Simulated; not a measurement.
Adsorption energy and surface dipole of O on the 1x1 (0001) surface of PdCoO2 (cut with top plane Pd), one in a 1x1 cell, started at the site 'bridge Pd-Pd (span 2.9 Å)', worked from the runs' numbers; total energies count from the potentials' own zero.

Host crystal: PdCoO2, a metal or without a clear band gap (PBE).

Computed with PBE (plane waves to 420 eV, PAW).

Set-up: 10 atoms, 12.1 Å thick at the start under the adsorbate; mesh 12x12x1; 0.1 eV smearing; dipole correction on; 4 atoms held, the rest relaxed; held to the start's symmetry, so lower structures may exist; no spin (magnetic order not tried), no spin-orbit, no U, no dispersion correction. At the end it is bonded to 3 Pd. In PBE it is, or lies within 0.03 eV of, the lowest of the starts that converged.

```json
[
 {"quantity": "slab with the adsorbate", "value": "-34000.622 eV"},
 {"quantity": "clean slab, same cell and mesh", "value": "-33435.390 eV"},
 {"quantity": "reference, ½ O2(g)", "value": "-564.968 eV"},
 {"quantity": "area of the cell", "value": "7.10 Å²"},
 {"quantity": "change of the step from the bottom to the top vacuum level", "value": "1.818 eV"}
]
```

Question: What is the adsorption energy against this reference?

Answer: E(slab + adsorbate) − E(slab) − E(reference) = -0.26 eV, so in this state the adsorbate is more stable than in the reference, at a coverage of 14.09 a nm².

Question: What dipole does adsorption add to the slab along the outward normal (Helmholtz relation, ε₀ = 0.005526 e/(V·Å))?

Answer: p = −ε₀·A·ΔV = -0.071 e·Å = -0.34 D; its negative end points to the vacuum, which raises the vacuum level.
